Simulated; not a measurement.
Consider SiSe2 (space group Ibam, No. 72; a = 6.241 Å, b = 9.999 Å, c = 5.878 Å; made of chains).

Levels (PAW): r2SCAN (500 eV, no spin-orbit coupling); HSE06 (420 eV, no spin-orbit coupling).

The geometry is relaxed with r2SCAN.

| Property | Value |
|---|---|
| r2SCAN band gap | 2.31 eV |

**Question.** What does HSE06 give at this geometry for the band gap?

**Answer.** The band gap increases by 0.60 eV (2.31 eV → 2.91 eV).

Single points use the geometry relaxed with r2SCAN. The hybrid gap comes from the SCF mesh plus the semilocal run's edge points and a few special points and is an upper bound. Whether these cells are dynamically stable was not tested. No dispersion term is included, though the crystal is made of layers, chains or molecules, so its spacings can come out too wide.
